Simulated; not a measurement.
# Response to strain in SnTe

The reference is SnTe in the rock salt structure (space group Fm-3m, No. 225).

```xyz
2
Lattice="0.0000 3.1848 3.1848 3.1848 0.0000 3.1848 3.1848 3.1848 0.0000" Properties=species:S:1:pos:R:3 pbc="T T T"
Sn     0.0000     0.0000     0.0000
Te     3.1848     3.1848     3.1848
```

Strains are applied to the cell and any free atomic positions relax.

Level of theory: DFT with r2SCAN, PAW potentials and a 500 eV plane-wave cutoff, no spin-orbit coupling.

Notes on the quantities. energy relative to the base: free energy F.

```json
[
 {"change": "base", "energy relative to the base": "0 meV/atom", "electron mass": "0.065 mₑ along k, 0.14 mₑ across (at L)", "band gap": "0.13 eV", "pressure": "0.0 kbar", "width of the top valence band": "3.96 eV"},
 {"change": "isotropic strain +0.50 %", "energy relative to the base": "+1.0 meV/atom", "electron mass": "0.082 mₑ along k, 0.13 mₑ across (at L)", "band gap": "0.18 eV", "pressure": "-6.4 kbar", "width of the top valence band": "3.85 eV"},
 {"change": "isotropic strain +1.00 %", "energy relative to the base": "+3.9 meV/atom", "electron mass": "0.097 mₑ along k, 0.13 mₑ across (at L)", "band gap": "0.22 eV", "pressure": "-12.3 kbar", "width of the top valence band": "3.74 eV"},
 {"change": "isotropic strain +1.50 %", "energy relative to the base": "+8.5 meV/atom", "electron mass": "0.11 mₑ along k, 0.13 mₑ across (at L)", "band gap": "0.26 eV", "pressure": "-17.8 kbar", "width of the top valence band": "3.63 eV"},
 {"change": "isotropic strain +2.00 %", "energy relative to the base": "+15 meV/atom", "electron mass": "0.13 mₑ (at L)", "band gap": "0.30 eV", "pressure": "-23.0 kbar", "width of the top valence band": "3.53 eV"},
 {"change": "isotropic strain +2.50 %", "energy relative to the base": "+23 meV/atom", "electron mass": "0.14 mₑ along k, 0.13 mₑ across (at L)", "band gap": "0.34 eV", "pressure": "-27.8 kbar", "width of the top valence band": "3.42 eV"},
 {"change": "isotropic strain +3.00 %", "energy relative to the base": "+33 meV/atom", "electron mass": "0.15 mₑ along k, 0.13 mₑ across (at L)", "band gap": "0.38 eV", "pressure": "-32.2 kbar", "width of the top valence band": "3.32 eV"}
]
```

Spin-orbit coupling, missing from these runs, matters here: real rock salt SnTe has inverted band edges at L, and its gap first shrinks on expansion. The steady rise of the gap above belongs to the uninverted bands found without spin-orbit coupling, and the masses at L are likewise those of the scalar bands. Effective masses come from finite differences of ±0.01 Å⁻¹. Along k means along the line from Γ to the band edge. Whether these cells are dynamically stable was not tested. The zero or small gap of SnTe can change with the level of theory.
